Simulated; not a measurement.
A computed series for Ge: point defects

Take a 16-atom supercell of Ge in the diamond structure (space group Fd-3m, No. 227) at its relaxed geometry as the base.

```
CELL_PARAMETERS angstrom
      0.00000     5.76168     5.76168
      5.76168     0.00000     5.76168
      5.76168     5.76168     0.00000
ATOMIC_POSITIONS crystal
  Ge 0.25000 0.25000 0.25000
  Ge 0.25000 0.25000 0.75000
  Ge 0.25000 0.75000 0.25000
  Ge 0.25000 0.75000 0.75000
  Ge 0.75000 0.25000 0.25000
  Ge 0.75000 0.25000 0.75000
  Ge 0.75000 0.75000 0.25000
  Ge 0.75000 0.75000 0.75000
  Ge 0.37500 0.37500 0.37500
  Ge 0.37500 0.37500 0.87500
  Ge 0.37500 0.87500 0.37500
  Ge 0.37500 0.87500 0.87500
  Ge 0.87500 0.37500 0.37500
  Ge 0.87500 0.37500 0.87500
  Ge 0.87500 0.87500 0.37500
  Ge 0.87500 0.87500 0.87500
```

One neutral defect a cell, atoms relaxed at fixed cell.

Method: PBE/PAW, no spin-orbit coupling.

```json
[
 {"change": "perfect supercell", "largest displacement of a host atom from its site in the perfect cell": "–", "pressure": "0.0 GPa"},
 {"change": "Ge interstitial (started 2.35 Å from the nearest host atom), symmetric start", "largest displacement of a host atom from its site in the perfect cell": "0.92 Å", "pressure": "3.8 GPa"},
 {"change": "Ge vacancy", "largest displacement of a host atom from its site in the perfect cell": "0.09 Å", "pressure": "-1.2 GPa"},
 {"change": "Cd on a Ge site", "largest displacement of a host atom from its site in the perfect cell": "0.07 Å", "pressure": "1.6 GPa"},
 {"change": "Si on a Ge site", "largest displacement of a host atom from its site in the perfect cell": "0.03 Å", "pressure": "-0.7 GPa"}
]
```

In so small a cell the defect repeats every few ångströms: this is an ordered compound, not a dilute defect. Defects with a symmetric start kept the site's symmetry and may sit on a saddle; the others started slightly shaken. The final runs are not spin-polarised.
